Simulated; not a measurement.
A user runs the unnamed code on Bi (P-1, 2 atoms in the cell) and asks whether the run is sound. The aim is a self-consistent single point with DFT, PBE, plane waves, PAW files.

Cell that was meant: a = 4.7465 Å, b = 4.7465 Å, c = 4.7465 Å, α = 57.28°, β = 57.28°, γ = 57.28°.

Part of the input:

Unnamed-code input:
```yaml
  atoms:
    - { symbol: Bi, position: [0.23705700, 0.22913900, 0.23544800] }
    - { symbol: Bi, position: [0.76294300, 0.77086100, 0.76455200] }
total_charge: -1.0
kpoints:
  mp_grid: { grid: [7, 7, 7] }
hamiltonian:
```

Output, abridged:

```
WARN basis.ecutwfc = 420 eV, the default
WARN dft: RAYON_NUM_THREADS=1 ignored (pool sized by the plan → 1); use --threads N
   [... lines left out ...]
Bands: 20, of which v1, the nominal top of the filled ones, is band 16 counted from 1 (15 counted from 0)
Symmetry: 2 space group operations
Space group: P-1 (ITA 2), of the structure as read, at distance tolerance 4.1e-5 Å
k-points: 172 of 343
Initial density: superposition of atomic densities (chi_scale 0.1, normalization cell)
Initial wavefunctions: pseudopotential atomic-orbital guess
Eigensolver: davidson
Functional: x = pbe(κ = 0.804, μ = 0.2195149727645171), c = pbe(β = 0.06672455060314922)
SCF iter   1: F=—  HF=-24789.907284 eV  |F-HF|=—  |Δ(HF+E_count)|=         —  Δρ=6.17e-2  dr2=3.55e0  ethr=3.10e-3  ⟨swp⟩=6.0  Hψ=16447  notcnv=0
all-band conjugate gradients solve this SCF's bands
preconditioner: auto → Kerker (q_TF=auto, 2.377 Å⁻¹)
SCF iter   2: F=—  HF=-24788.648361 eV  |F-HF|=—  |Δ(HF+E_count)|=    1.26e0  Δρ=2.98e-2  dr2=9.93e-1  ethr=3.10e-3  ⟨swp⟩=2.2  Hψ=8304  notcnv=0
   [... lines left out ...]
SCF iter   6: F=—  HF=-24788.192026 eV  |F-HF|=—  |Δ(HF+E_count)|=   8.51e-5  Δρ=7.34e-5  dr2=4.62e-6  ethr=4.24e-7  ⟨swp⟩=2.0  Hψ=4410  notcnv=0
SCF iter   7: F=—  HF=-24788.192029 eV  |F-HF|=—  |Δ(HF+E_count)|=   2.42e-6  Δρ=2.20e-5  dr2=4.52e-7  ethr=1.49e-8  ⟨swp⟩=2.0  Hψ=4285  notcnv=0
SCF iter   8: F=-24788.192029 eV  HF=-24788.192029 eV  |F-HF|=6.03e-9  |Δ(HF+E_count)|=   4.61e-7  Δρ=4.62e-6  dr2=2.45e-8  ethr=3.23e-10  ⟨swp⟩=6.9  Hψ=16321  notcnv=0
SCF 1 converged in 8 iterations: F = -24788.192029 eV  dr2 = 2.45e-8
Free energy (F): -24788.192029 eV
Internal energy: -24788.139471 eV  (E = F + TS)
E sigma→0 (E₀):  -24788.165750 eV
Entropy (-TS):   -0.052558 eV (-26.279 meV/atom)
Fermi energy:    10.527108 eV
--- Forces (eV/Å), atoms counted from 1 ---
  atom   1  Bi     1.17817020     0.12369982     0.34920519
  atom   2  Bi    -1.17817020    -0.12369982    -0.34920519
--- Stress (GPa, compression-positive) ---
        2.805383       0.066161      -0.540911
        0.066161       4.108675       0.304879
       -0.540911       0.304879       4.106745
  P = ⅓ Tr σ = 3.6736 GPa (36.736 kbar)
  The stress holds the Pulay correction. Without it, at fixed plane waves, as pw.x and ABINIT print it: P = 3.6604 GPa
```

Question: Is this run sound? If not, what is wrong?

Answer: The run is not sound. The fault is an unintended net charge. A charged periodic cell changes the electron count and is neutralised by a uniform background, so energy, forces and pressure belong to another system. To fix it, remove the charge. The run converged in 8 iterations without an error; against the sound input the pressure goes from 1.64 to 3.67 GPa and the largest force goes from 0.198 to 1.235 eV/Å.

The sound input it was made from differs as follows (other fixes are possible):
```diff
-total_charge: -1.0
```

With that input, the run converged in 8 iterations: free energy E − TS (on the zero of these files) -24798.4774 eV; pressure 1.64 GPa; largest force (vector length) 0.198 eV/Å (DFT, PBE, plane waves, PAW files).

On the sound input: the starting cell has typed, rounded lattice constants, without a prior relaxation at this level. Its atoms were displaced at random from the sites of space group no. 166. Spin-orbit coupling is off. The unnamed code's pressure includes its estimate of the finite-basis (Pulay) stress.
